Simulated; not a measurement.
Consider GaS in the beta-GaS type structure (space group P6_3/mmc, No. 194; a = 3.591 Å, c = 15.449 Å; layered, stacked along the Cartesian z axis).

The values are results of PBE-D3(BJ), PAW, 420 eV (no SOC), not measurements.

Free-standing slabs (4 atom(s) a layer) normal to the stacking axis with 15 Å of vacuum; in-plane cell relaxed.

One change was made to it. Results:

| quantity | base | after |
|---|---|---|
| excess energy per area of both faces (slab less bulk energy over the cell's area: twice a surface energy) | – | 0.29 J/m² |
| gap character | – | indirect, k = (0.091, 0.182, 0) in the run's primitive reciprocal basis → M |
| band gap | 1.56 eV | 2.54 eV |
| smallest direct gap | 1.65 eV | 2.72 eV |
| shortest interatomic distance | 2.341 Å | 2.344 Å |

Problem. Which change produced these results?
A) 3 layers
B) 4 layers
C) 1 layer

Solution. C, 1 layer. For comparison, the band gap in the other runs: 3 layers gives 1.88 eV; 4 layers gives 1.77 eV.

The excess energy carries the mismatch between the slab's and the bulk's meshes. Stability against distortions was not tested. k-point labels follow each cell's own Brillouin zone.
